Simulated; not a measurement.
**Point defect Rh_Al in fcc Al**

The numbers are results of PBE, PAW (plane waves to 420 eV), not measurements. Set-up: 108-site cell; 4×4×4 shifted k-points; start: the Al site; finite-size errors of tenths of an eV; the relaxation kept the symmetry of the starting site.

Neighbours after relaxation, in Å: of the Rh atom: Al 2.79, Al 2.79, Al 2.79, Al 2.79, Al 2.79, Al 2.79, Al 2.79, Al 2.79 (the shell may go on).

Formation energies E_f are those of the neutral cell. Chemical conditions: host crystal and elements as references (Δμ(Al) = 0.00 eV, Δμ(Rh) = 0.00 eV; Rh taken from its element, since no compound that bounds it was computed at this level; only phases computed here count, gases as isolated molecules at 0 K). Reference phases: Al: fcc Al, Rh: fcc Rh.

```json
[
 {"charge": "0", "moment (μB)": "not spin-polarised", "point group": "Oh", "largest move off a lattice site (Å)": "0.07", "E_f, host crystal and elements as references (eV)": "-2.10"}
]
```

Point groups are those of the whole cell at tolerances of 0.03 and 0.1 Å ("near" where only the looser one holds); none is given for unsettled states.

All states together cost roughly 10 core-minutes.
